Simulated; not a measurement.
The reference is VSb in the zinc blende structure (space group F-43m, No. 216; a = 6.208 Å; ferromagnetic; a hypothetical phase, not in the database extracts checked).

Level of theory: r2SCAN (PAW, no spin-orbit coupling).

For the base:

| Property | Value |
|---|---|
| Gap character | absent |
| Magnetic state | ferromagnetic |

Perturbation: every Sb is replaced by P; the structure is relaxed again.

Tabulated Pauling electronegativity and covalent radius: Sb 2.05, 1.39 Å; P 2.19, 1.07 Å.

Predict the new gap character.

The gap character goes from absent to indirect, X → W.

What happens to the magnetic state?

The magnetic state stays ferromagnetic.

Other magnetic orders, which the real material may have, were not ruled out. Spin-orbit coupling, missing from the scalar runs, can matter with Sb. Stability against distortions was not tested. As relaxed here, VP is a hypothetical phase, not in the database extracts checked.
